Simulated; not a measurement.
A structure of (Hf,La)(O,F)O alloy cell HfLa7F7O9 (polar orthorhombic (Pca2_1) start) off equilibrium:

```yaml
crystal:
  lattice:
    - [0.05302, 5.80537, 5.74906]
    - [0.08875, -5.78491, 5.73031]
    - [5.77690, -5.81591, 0.06543]
  atoms:
    - { symbol: La, position: [0.25322, 0.95579, 0.00351] }
    - { symbol: Hf, position: [0.77269, 0.43588, 0.00249] }
    - { symbol: La, position: [0.22153, 0.48043, 0.01055] }
    - { symbol: La, position: [0.71610, 0.98824, 0.00599] }
    - { symbol: La, position: [0.73555, 0.96974, 0.48789] }
    - { symbol: La, position: [0.24351, 0.46250, 0.50002] }
    - { symbol: La, position: [0.71616, 0.49580, 0.50266] }
    - { symbol: La, position: [0.22429, 0.99326, 0.49756] }
    - { symbol: O, position: [0.37912, 0.11045, 0.28740] }
    - { symbol: F, position: [0.88274, 0.61206, 0.29769] }
    - { symbol: F, position: [0.26839, 0.62460, 0.68946] }
    - { symbol: F, position: [0.78894, 0.11858, 0.70425] }
    - { symbol: F, position: [0.62024, 0.40417, 0.17325] }
    - { symbol: F, position: [0.09569, 0.87109, 0.21611] }
    - { symbol: F, position: [0.09557, 0.32673, 0.76531] }
    - { symbol: F, position: [0.61767, 0.75070, 0.83439] }
    - { symbol: O, position: [0.85228, 0.58887, 0.76739] }
    - { symbol: O, position: [0.36759, 0.10401, 0.74190] }
    - { symbol: O, position: [0.85682, 0.11781, 0.23447] }
    - { symbol: O, position: [0.36868, 0.57926, 0.26668] }
    - { symbol: O, position: [0.09815, 0.86395, 0.75599] }
    - { symbol: O, position: [0.60660, 0.37205, 0.77381] }
    - { symbol: O, position: [0.60584, 0.85343, 0.25119] }
    - { symbol: O, position: [0.06464, 0.37259, 0.23006] }
```

The numbers are results of r2SCAN (plane waves to 500 eV, PAW), not measurements. Spin–orbit coupling is left out. Its k-point mesh 4×4×4, Fermi–Dirac width 0.01 eV.

What forces act on the atoms (eV/Å, in the order given), and what is the pressure?


```
atom      Fx      Fy      Fz
----  ------  ------  ------
La1    0.066  -0.201   0.081
Hf2   -0.024  -0.388  -0.060
La3   -0.061   0.010  -0.133
La4    0.029   0.002   0.152
La5    0.023  -0.152  -0.036
La6   -0.011  -0.121   0.012
La7    0.159   0.014   0.001
La8   -0.141   0.003  -0.099
O9     0.041  -0.062   0.058
F10   -0.069   0.022  -0.004
F11    0.049   0.145   0.057
F12    0.096   0.036   0.099
F13   -0.002   0.123   0.081
F14   -0.001   0.061  -0.037
F15   -0.025   0.067  -0.018
F16    0.030   0.137   0.032
O17   -0.049   0.055  -0.076
O18    0.060  -0.044  -0.001
O19   -0.067   0.049  -0.070
O20    0.004  -0.066   0.046
O21   -0.027   0.072  -0.009
O22   -0.085   0.135  -0.092
O23   -0.093   0.031  -0.090
O24    0.100   0.072   0.108
```

Pressure: -1.42 GPa.
